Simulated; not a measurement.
## A self-consistent single point of N2 (P6_3/mmc, 4 atoms in the cell) with the unnamed code

Level of theory: LDA (PW92), PAW files made with PBE (plane waves; the unnamed code).

Input as run:

Unnamed-code input:
```yaml
# N2
crystal:
  lattice:
    - [4.167230, 0.000000, 0.000000]
    - [-2.083615, 3.608927, 0.000000]
    - [0.000000, 0.000000, 7.006000]
  atoms:
    - { symbol: N, position: [0.333333, 0.666667, 0.328930] }
    - { symbol: N, position: [0.666667, 0.333333, 0.671070] }
    - { symbol: N, position: [0.666667, 0.333333, 0.828930] }
    - { symbol: N, position: [0.333333, 0.666667, 0.171070] }
basis:
  ecutwfc: 420.0
kpoints:
  mp_grid: { grid: [5, 5, 3] }
hamiltonian:
  xc: lda
  pseudopotentials: { paw: { folder: ./paw }, kind: paw }
scf:
  occupations: { method: fixed }
output:
  forces: true
  eigenvalues: true
  stress: true
```

Log, with long lists cut:

```
WARN the atoms were moved onto the symmetric positions of the space group found under crystal.symmetry.tolerance 1.0e-5 (fractional …
WARN dft: RAYON_NUM_THREADS=1 ignored (pool sized by the plan → 1); use --threads N
Pseudopotentials: kind: paw
Pseudopotential: N, paw, valence charge 5
Crystal: 4 atoms, lattice volume = 105.365 Å³
Basis set: ecut = 420 eV, 2045 PW (Γ)
Bands: 14, of which v1, the nominal top of the filled ones, is band 10 counted from 1 (9 counted from 0)
Symmetry: 24 space group operations
Space group: P63/mmc (ITA 194), of the structure as read, at distance tolerance 4.7e-5 Å
k-points: 10 of 75
PAW frozen core: N, regenerated for the run's functional, and the local potential with it
Initial density: superposition of atomic densities (chi_scale 0.1, normalization cell)
Initial wavefunctions: pseudopotential atomic-orbital guess
Eigensolver: davidson
Functional: x = slater, c = lda
SCF iter   1: F=—  HF=-1496.068975 eV  |F-HF|=—  |Δ(HF+E_count)|=         —  Δρ=8.45e-2  dr2=3.77e0  ethr=3.10e-3  ⟨swp⟩=3.5  Hψ=672  notcnv=0  defer=4
all-band conjugate gradients solve this SCF's bands
preconditioner: auto → Resta (q_TF=auto, 2.068 Å⁻¹)
SCF iter   2: F=—  HF=-1494.661093 eV  |F-HF|=—  |Δ(HF+E_count)|=    1.41e0  Δρ=3.62e-2  dr2=5.34e-1  ethr=3.10e-3  ⟨swp⟩=2.3  Hψ=364  notcnv=0  defer=4
SCF iter   3: F=—  HF=-1494.443536 eV  |F-HF|=—  |Δ(HF+E_count)|=   2.18e-1  Δρ=5.63e-3  dr2=1.45e-2  ethr=2.67e-3  ⟨swp⟩=2.0  Hψ=274  notcnv=0  defer=6
SCF iter   4: F=—  HF=-1494.440907 eV  |F-HF|=—  |Δ(HF+E_count)|=   2.63e-3  Δρ=4.91e-4  dr2=5.32e-4  ethr=7.27e-5  ⟨swp⟩=2.0  Hψ=321  notcnv=0  defer=19
SCF iter   5: F=—  HF=-1494.441327 eV  |F-HF|=—  |Δ(HF+E_count)|=   4.20e-4  Δρ=2.48e-4  dr2=5.04e-5  ethr=2.66e-6  ⟨swp⟩=2.0  Hψ=259  notcnv=0  defer=20
SCF iter   6: F=—  HF=-1494.441314 eV  |F-HF|=—  |Δ(HF+E_count)|=   1.27e-5  Δρ=2.04e-5  dr2=4.40e-7  ethr=2.52e-7  ⟨swp⟩=2.0  Hψ=220  notcnv=0
SCF iter   7: F=-1494.441315 eV  HF=-1494.441315 eV  |F-HF|=3.11e-8  |Δ(HF+E_count)|=   9.76e-7  Δρ=3.17e-6  dr2=1.08e-8  ethr=5.00e-10  ⟨swp⟩=7.0  Hψ=767  notcnv=0
SCF 1 converged in 7 iterations: F = -1494.441315 eV  dr2 = 1.08e-8
SCF converged after 7 iterations
Free energy (F): -1494.441315 eV
Harris-Foulkes:  -1494.441315 eV  (|F-HF|=3.11e-8)
Internal energy: -1494.441315 eV  (E = F + TS)
E sigma→0 (E₀):  -1494.441315 eV
Fermi energy:    -6.159245 eV
--- Per-component energies (eV) ---
  E_band       = -226.776908
  E_kinetic    = 487.920816
  E_local      = -1530.641025  (includes V_loc(G=0)·N_el)
  E_nonlocal   = 154.210011
  E_hartree    = 514.081935
  E_xc         = -221.141295
  E_vxc        = -281.036043  (∫ρ·V_xc dr)
  E_paw        = -475.418604  (= ΣΔE_a)
  E_vpaw       = -85.398315  (= ΣTr[D̂ρ^β])
  E_aug_tail   = 0.003097  (compensation charges beyond the density's cutoff)
  E_ewald      = -423.776426
  E_core_change = 0.320176  (= ΣΔE_core)
  E_smearing   = -0.000000  (= −TS)
  E_closure    = 0.000000  (closes the sum)
  Σ components = -1494.441315   (vs F -1494.441315, Δ=0.00e0)
--- Forces (eV/Å), atoms counted from 1 ---
  atom   1  N      0.00000000    -0.00000000    -1.74073017
  atom   2  N      0.00000000     0.00000000     1.74073017
  atom   3  N      0.00000000    -0.00000000    -1.74073017
  atom   4  N      0.00000000     0.00000000     1.74073017
  max |Σ_I F_I| component: 2.22e-16 eV/Å
--- Stress (GPa, compression-positive) ---
       -0.341970       0.000000      -0.000000
        0.000000      -0.341970      -0.000000
       -0.000000      -0.000000      -6.435990
  P = ⅓ Tr σ = -2.3733 GPa (-23.733 kbar)
  The stress holds the Pulay correction. Without it, at fixed plane waves, as pw.x and ABINIT print it: P = -2.6246 GPa
--- Band table (eV; the first three rows and the last of 10) ---
  k-point 0: bands = ["-24.3348", "-24.3086", "-10.1257", "-9.3421", "-7.9523", "-7.9523", "-7.8515", "-7.8515", "-7.3003", "-6.1592", "1.4909", "1.4909", "1.9687", "1.9687"]
  k-point 1: bands = ["-24.3283", "-24.3152", "-9.9736", "-9.5977", "-7.9273", "-7.9273", "-7.8770", "-7.8770", "-6.9573", "-6.4027", "1.6036", "1.6036", "1.8417", "1.8417"]
  k-point 2: bands = ["-24.3275", "-24.3057", "-10.0405", "-9.3878", "-8.0661", "-8.0021", "-7.9879", "-7.8593", "-7.0886", "-6.2071", "1.2952", "1.3762", "1.7575", "2.0178"]
  k-point 9: bands = ["-24.3069", "-24.3043", "-9.7280", "-9.6517", "-8.1780", "-8.1110", "-8.0559", "-7.9891", "-6.6345", "-6.5237", "1.0207", "1.3875", "1.4221", "1.7059"]
```

The run converged in 7 iterations.

The starting cell comes from a database of computed structures (which also holds hypothetical and non-ambient phases and stackings), without a prior relaxation at this level. Forces in this geometry exceed 1 eV/Å. The unnamed code's pressure includes its estimate of the finite-basis (Pulay) stress.
